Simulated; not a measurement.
The parent structure is Al₂Cu (space group I4/mcm, No. 140; a = 6.006 Å, c = 4.791 Å). Axes: x, y, z lie along a, b, c of the conventional cell.

Level of theory: r2SCAN, PAW, cutoff 500 eV, scalar-relativistic without spin-orbit coupling, earlier PAW set.

Strains are applied to the cell and any free atomic positions relax; under stress the whole cell relaxes.

One change was made to it. Results:

The energy is nearly the same; the shortest interatomic distance is nearly the same (2.395 Å against 2.394 Å); the band gap stays zero.

Q: What was done to the base?
A. uniaxial strain ε_zz = −2.70 %
B. isotropic strain +5.89 %
C. uniaxial stress, 0.5 GPa tension along x

A: C, uniaxial stress, 0.5 GPa tension along x. For comparison, the energy relative to the base in the other runs: isotropic strain +5.89 % gives +130 meV/atom; uniaxial strain ε_zz = −2.70 % gives +7.3 meV/atom.

Without a gap, meshes like the base's 12×12×12 leave anisotropic stresses uncertain by several tenths of a GPa, and small strain energies with them. Stability under load was not tested beyond the relaxation. All final runs are without spin polarisation.
